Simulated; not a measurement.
Start from C in the diamond structure (space group Fd-3m, No. 227; a = 3.554 Å). Axes: x, y, z lie along the cube axes.

Now apply this change: the cell is compressed by 0.87 % along y with no lateral relaxation; the atoms relax in the strained cell.

Levels (PAW): PBEsol (420 eV, without spin-orbit coupling); HSE06+SOC (420 eV, spin-orbit coupling included).

The geometry is relaxed with PBEsol.

* **PBEsol lowest conduction level above the VBM at special points**: M 4.42 eV; X 4.63 eV; S₀ 5.32 eV; Γ 5.44 eV
* **PBEsol valence-band top at Γ**: 0.00, -0.13, -0.13 eV

How does going to HSE06+SOC change the lowest conduction level above the VBM at special points and valence-band top at Γ?

The lowest conduction level above the VBM at special points goes from M 4.42 eV; X 4.63 eV; S₀ 5.32 eV; Γ 5.44 eV to M 5.72 eV; X 5.94 eV; S₀ 6.68 eV; Γ 6.87 eV; the valence-band top at Γ (three highest Kramers pairs, from the VBM) changes from 0.00, -0.13, -0.13 eV to 0.00, -0.14, -0.15 eV.

Single points use the geometry relaxed with PBEsol. The hybrid gap comes from the SCF mesh plus the semilocal run's edge points and a few special points and is an upper bound. Differences between runs with and without spin-orbit coupling are approximate. The levels and masses belong to the bands next to the band gap. No phonon test of stability was made. k-point labels follow each cell's own Brillouin zone.
